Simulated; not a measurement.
Input:

```xyz
3
Lattice="3.2361 0.0000 0.0000 0.0000 3.2361 0.0000 1.6180 -1.6180 3.9290" Properties=species:S:1:pos:R:3 pbc="T T T"
Mo     0.0000     0.0000     0.0000
Si     3.2361     0.0000     2.6337
Si     1.6180     1.6180     1.2953
```

The crystal is stretched by 0.6% along x and y from its relaxed PBE cell, and its height along z and the atoms are relaxed. No spin polarisation.

The values are results of PBE (PAW; 420 eV plane waves; no spin-orbit coupling), not measurements. Settings: 25×25×25 k-points, 0.1 eV Fermi–Dirac smearing.

Task: Predict the mean in-plane stress (xy plane, compression positive).

Result: -2.8 GPa.

Task: What band gap does the calculation give?

Result: Zero.

Task: Predict the space group.

Result: I4/mmm (No. 139).

Relaxations keep the symmetry of their start, so a distortion to a lower symmetry or another phase is not found.
